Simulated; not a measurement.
The reference is GaN in the zinc blende structure (space group F-43m, No. 216; a = 4.498 Å). Axes: x, y, z lie along the cube axes.

Method: PBEsol, no spin-orbit coupling.

It is then changed as follows: every lattice vector is stretched by 3.00 %, atoms relaxed at fixed cell.

### Question
Predict the stress tensor and what it implies for the stiffness.

### Answer
Stress of the strained cell less that of the base (GPa, compression positive):
```
 -13.72    0.00    0.00
   0.00  -13.72    0.00
   0.00    0.00  -13.72
```

Then B = −ΔP/(ΔV/V₀) with ΔV/V₀ = 0.0927 gives secant stiffness values (nonlinear terms included at this strain): B ≈ 148 GPa.

As a check, the harmonic strain energy −½ V₀ Δσ:ε is 44 meV/atom; the computed energy rise is 49 meV/atom.

No phonon test of stability was made. This is not the structure that GaN has at room temperature and ambient pressure.
